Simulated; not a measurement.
**CaClF with two functionals, pressure 3 GPa**

Base system: CaClF (space group P4/nmm, No. 129; a = 3.907 Å, c = 6.959 Å).

(Cell as relaxed with PBE.)

Levels (PAW): PBE (420 eV, no spin-orbit coupling); r2SCAN (500 eV, no spin-orbit coupling).

Each level relaxes its own structure.

| base | PBE | r2SCAN |
|---|---|---|
| volume per atom | 17.70 Å³ | 17.13 Å³ |
| lattice parameter a | 3.907 Å | 3.867 Å |
| band gap | 5.66 eV | 6.28 eV |

One thing is altered: a hydrostatic pressure of 3 GPa.

```json
[
 {"quantity": "electron mass", "PBE": "1.0 mₑ along c, 0.55 mₑ across (at Γ)", "r2SCAN": "0.98 mₑ along c, 0.51 mₑ across (at Γ)"},
 {"quantity": "c/a ratio", "PBE": "1.746", "r2SCAN": "1.752"},
 {"quantity": "lattice parameter a", "PBE": "3.863 Å", "r2SCAN": "3.825 Å"}
]
```

PBE's c/a ratio lies 0.006 below r2SCAN's; PBE's lattice parameter a lies 0.038 Å above r2SCAN's (1.0 %). Neither level is exact; r2SCAN is the comparison here, not a measurement.

Load acts through the strain it causes; cell and atoms are relaxed under it. Effective masses come from finite differences of ±0.01 Å⁻¹. Stability against distortions was not tested.
